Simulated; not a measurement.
The starting structures come from a database of crystals and need not be the phases stable at ambient conditions.

 Where the default PAW files enter, the runs use the earlier of the program's two default sets.

Crystal: Ba(MgP)₂ (P-3m1, not sure to be the ambient phase, 5 atoms a cell, 25.3 Å³ an atom); both levels run on this one cell.

Complex bands along the normal of (001) by the program (plane waves, PAW, no spin-orbit coupling). r2SCAN gives a gap of 1.48 eV and a slowest mid-gap decay of 0.154 1/Å.

Question: What does PBE give on the same cell, and what does that do to the current through 2 nm?

Answer: Gap 1.16 eV, κ = 0.129 1/Å. The mid-gap transmission through 2 nm changes by exp(2 × 20 × (0.154 − 0.129)) = a factor of 2.7 against r2SCAN.

The program is a first-principles code.
